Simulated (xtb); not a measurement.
xtb 6.7.1, GFN1-xTB: Zn(Et)2 (C[CH2][Zn][CH2]C), 15 atoms. The geometry is a generated start, not checked to be a minimum at this level.

- method: GFN1-xTB
- --acc: 1 (default)
- --etemp (K): 300 (default)
- detailed input (--input): none: ANC optimiser, Lindh (1995) Hessian, microcycle=20, maxdispl=1.0, hlow=0.01 (default)
- basis functions: 40
- valence electrons: 28

```xyz
15

Zn    -0.1148     0.0293     0.2726
C      1.6026    -0.8488     1.0473
C      1.6662    -2.3437     0.7306
H      1.6480    -0.7213     2.1299
H      2.4975    -0.3704     0.6457
H      1.6856    -2.5203    -0.3441
H      0.8124    -2.8742     1.1483
H      2.5711    -2.7857     1.1546
C     -1.7891     0.8913    -0.6072
C     -1.5057     2.3080    -1.1085
H     -2.6199     0.9333     0.0988
H     -2.1339     0.2878    -1.4489
H     -0.7217     2.3118    -1.8649
H     -1.1966     2.9623    -0.2948
H     -2.4019     2.7406    -1.5594
```

Charge 0 and multiplicity 1 are set for this test and not shown to be the ground state.

The structure is relaxed from this start with --opt LEVEL for the levels crude, sloppy, loose, lax, normal, tight, vtight, extreme, once each. Up to the end of the extreme run atoms move by at most 0.14 Å along an axis.

**Question.** Which level is enough to come within 1 meV of the tightest end point?

**Answer.** lax: 7 cycles against 32, ending 0.78 meV above.

```
level    cycles  energy above the extreme run (meV)  gradient norm (eV/Å)
-------  ------  ----------------------------------  --------------------
crude         1                                  19                  0.48
sloppy        4                                 3.3                  0.15
loose         5                                 2.0                 0.046
lax           7                                0.78                 0.063
normal        9                                0.29                 0.017
tight        10                                0.26                 0.013
vtight       22                               0.030                0.0020
extreme      32                                   —               0.00073
```
